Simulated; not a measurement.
Cell and atoms of molten hafnium silicate (Hf6Si14O40): The frame is taken from the liquid, at a set temperature of 3300 K (mean kinetic temperature of the stretch 3242 K), run with the CHGNet potential and a short-range wall. O atoms were pushed apart under 1.9 Å during the dynamics, to hinder bonds among them. The volume is set by the preparation, not predicted. It is a model cell: composition and starting density were chosen by hand, and all elements were melted together. The stretch lasted under a few ps.

```
Hf3O20Si7
1.0
    9.38263     0.00000     0.00000
    0.00000     9.38263     0.00000
    0.00000     0.00000     9.38263
Hf Si O
6 14 40
Direct
  0.31707   0.68654   0.62719
  0.53222   0.35890   0.08186
  0.70927   0.57999   0.67214
  0.51325   0.73979   0.19595
  0.05021   0.72018   0.89531
  0.18378   0.85147   0.34843
  0.26017   0.22654   0.58517
  0.97115   0.43772   0.82673
  0.72201   0.10822   0.50373
  0.28044   0.49310   0.40185
  0.04263   0.00153   0.05285
  0.60363   0.02557   0.04319
  0.51464   0.22275   0.81385
  0.75690   0.78300   0.97160
  0.82238   0.38178   0.40344
  0.88911   0.33197   0.09636
  0.42067   0.98836   0.43518
  0.82320   0.79771   0.40770
  0.26493   0.53838   0.11200
  0.93708   0.21238   0.65273
  0.69334   0.47864   0.43226
  0.20330   0.51867   0.95101
  0.87425   0.30662   0.78505
  0.16460   0.99642   0.17616
  0.92308   0.35250   0.54522
  0.26383   0.38744   0.54744
  0.81021   0.98355   0.39914
  0.11406   0.16492   0.64849
  0.24597   0.41337   0.24443
  0.17937   0.63336   0.44896
  0.43716   0.89744   0.30039
  0.73031   0.21373   0.36261
  0.31815   0.87490   0.53926
  0.07091   0.92649   0.90560
  0.75905   0.96008   0.04137
  0.99215   0.79836   0.32315
  0.61570   0.68409   0.98614
  0.56184   0.14700   0.17178
  0.14594   0.67983   0.69530
  0.98778   0.44049   0.00771
  0.94824   0.15718   0.07467
  0.89465   0.58691   0.78846
  0.43350   0.55865   0.13242
  0.52231   0.06521   0.89098
  0.81352   0.67153   0.52823
  0.48651   0.37060   0.88424
  0.89987   0.71770   0.04984
  0.43012   0.53527   0.37535
  0.37352   0.22420   0.71033
  0.83724   0.08944   0.62010
  0.72517   0.42005   0.06886
  0.48119   0.87927   0.03950
  0.24641   0.69770   0.20573
  0.70071   0.73968   0.28524
  0.79408   0.78514   0.78136
  0.92274   0.37630   0.26377
  0.53556   0.64660   0.66415
  0.63082   0.27077   0.71079
  0.31228   0.14297   0.44068
  0.56193   0.03823   0.48811
```

These are PBE, scalar-relativistic without spin-orbit coupling (plane waves to 420 eV, PAW) values and carry that method's errors. Sampling: the zone centre alone; Fermi-Dirac width 0.1 eV; no spin polarisation.

Question: What static pressure (without the ions' kinetic part) does the frame have on this sampling and cutoff?

Answer: 6.86 GPa

Question: Give the DFT forces beside those of the CHGNet potential, and the mean absolute difference of the components.

Answer: 
| atom | Fx | Fy | Fz | Fx CHGNet | Fy CHGNet | Fz CHGNet |
|---|---|---|---|---|---|---|
| Hf1 | 6.45 | -2.03 | -3.74 | 5.27 | -1.66 | -3.47 |
| Hf2 | 0.33 | 0.35 | 3.23 | -0.11 | 1.02 | 2.43 |
| Hf3 | 2.35 | -2.77 | -1.21 | 2.64 | -2.19 | -0.61 |
| Hf4 | 1.88 | -1.92 | -1.48 | 1.31 | -2.29 | -0.92 |
| Hf5 | -1.04 | -2.38 | -0.74 | -0.78 | -2.64 | -1.05 |
| Hf6 | -1.56 | -2.99 | -3.12 | -1.57 | -2.41 | -2.87 |
| Si7 | 1.95 | -1.57 | 0.76 | 2.27 | -1.64 | 0.49 |
| Si8 | 1.28 | 0.09 | 2.83 | 1.55 | 0.57 | 2.39 |
| Si9 | -2.53 | -1.55 | -6.42 | -2.75 | -1.56 | -6.46 |
| Si10 | -4.19 | -2.03 | -0.06 | -5.00 | -1.86 | 0.16 |
| Si11 | -0.53 | 4.22 | 3.37 | -0.76 | 4.06 | 3.46 |
| Si12 | -6.10 | -0.86 | 1.20 | -5.42 | -0.36 | 1.33 |
| Si13 | -2.10 | -2.89 | -4.15 | -2.84 | -2.78 | -3.46 |
| Si14 | -0.73 | -0.36 | -2.64 | 0.42 | -0.24 | -2.77 |
| Si15 | -1.21 | -3.73 | -0.93 | -1.03 | -3.70 | -1.15 |
| Si16 | -0.59 | 0.08 | 2.51 | -0.66 | 0.03 | 1.97 |
| Si17 | -3.05 | 3.42 | 2.42 | -4.11 | 3.33 | 2.05 |
| Si18 | -0.03 | 1.31 | -3.52 | 0.54 | 1.16 | -3.17 |
| Si19 | -1.76 | 1.09 | 2.48 | -1.37 | 0.81 | 2.14 |
| Si20 | 4.28 | 3.36 | -0.80 | 4.81 | 3.81 | 0.06 |
| O21 | -0.90 | 0.83 | 1.46 | -0.72 | 0.79 | 1.36 |
| O22 | 1.03 | 2.77 | 0.34 | 1.24 | 2.55 | 0.89 |
| O23 | 0.34 | -1.90 | 1.74 | 0.54 | -1.85 | 1.76 |
| O24 | -1.51 | -0.60 | -0.76 | -1.03 | -0.53 | -0.41 |
| O25 | 0.65 | -0.41 | -0.72 | 0.45 | -0.40 | -1.31 |
| O26 | -1.14 | 3.98 | -2.09 | -1.21 | 4.36 | -2.25 |
| O27 | -0.23 | -3.94 | 1.14 | 0.03 | -4.61 | 1.13 |
| O28 | -3.86 | -0.15 | 0.69 | -4.30 | -0.05 | 0.68 |
| O29 | -1.76 | 0.10 | -1.63 | -2.14 | -0.19 | -1.58 |
| O30 | 1.42 | -0.12 | 0.72 | 2.05 | -0.77 | 0.21 |
| O31 | -2.62 | 1.08 | 0.32 | -2.29 | 0.55 | 0.19 |
| O32 | 1.36 | 2.84 | 3.02 | 1.49 | 3.36 | 3.20 |
| O33 | 0.12 | 1.87 | -0.85 | 0.70 | 2.26 | -1.05 |
| O34 | 0.26 | 1.02 | -0.38 | 0.20 | 0.76 | -0.94 |
| O35 | 1.44 | -2.15 | -1.07 | 1.19 | -2.26 | -1.15 |
| O36 | -2.14 | 0.31 | 1.77 | -2.48 | 0.29 | 1.98 |
| O37 | 1.88 | 0.00 | 0.48 | 1.21 | 0.57 | 0.48 |
| O38 | 0.14 | 0.69 | -3.52 | 0.02 | 0.12 | -3.60 |
| O39 | -5.67 | 0.88 | 5.65 | -5.71 | 0.67 | 6.13 |
| O40 | -0.77 | -1.23 | -2.04 | -0.74 | -1.25 | -1.94 |
| O41 | 0.53 | -0.03 | -0.81 | 0.18 | 0.20 | -0.79 |
| O42 | 3.20 | -2.11 | 1.18 | 2.71 | -2.25 | 1.29 |
| O43 | 1.62 | -4.40 | -3.61 | 2.04 | -3.83 | -3.77 |
| O44 | 1.12 | 2.68 | -0.49 | 1.17 | 2.85 | -0.48 |
| O45 | 2.04 | 3.68 | -1.56 | 2.01 | 3.78 | -2.28 |
| O46 | -1.11 | 2.36 | 4.07 | -0.78 | 2.37 | 4.49 |
| O47 | 1.29 | 0.87 | -1.02 | 0.82 | 0.76 | -1.16 |
| O48 | 5.22 | 3.13 | 1.64 | 6.09 | 3.17 | 1.67 |
| O49 | -0.76 | -2.02 | 0.72 | -0.74 | -2.37 | 0.85 |
| O50 | 0.35 | -2.41 | 3.15 | -0.15 | -2.59 | 3.10 |
| O51 | 1.79 | -2.67 | 0.02 | 1.75 | -2.77 | 0.33 |
| O52 | 1.37 | 2.29 | 1.55 | 1.30 | 1.50 | 1.08 |
| O53 | -0.72 | 0.66 | -2.07 | -0.55 | 0.64 | -1.93 |
| O54 | 0.94 | 1.02 | 0.93 | 0.82 | 1.05 | 0.91 |
| O55 | -0.79 | 1.75 | 3.63 | -1.26 | 1.89 | 3.65 |
| O56 | 0.56 | 0.12 | -1.25 | 0.47 | 0.24 | -0.80 |
| O57 | -6.12 | 2.29 | 0.51 | -5.74 | 1.91 | 0.50 |
| O58 | 4.06 | 0.24 | -3.47 | 4.46 | -0.11 | -4.15 |
| O59 | 0.55 | -3.25 | -0.84 | 0.68 | -3.45 | -0.66 |
| O60 | 3.77 | 1.08 | 3.49 | 3.81 | 1.19 | 3.80 |
(forces in eV/Å)
Mean absolute difference 0.292 eV/Å against an r.m.s. DFT component of 2.32 eV/Å.
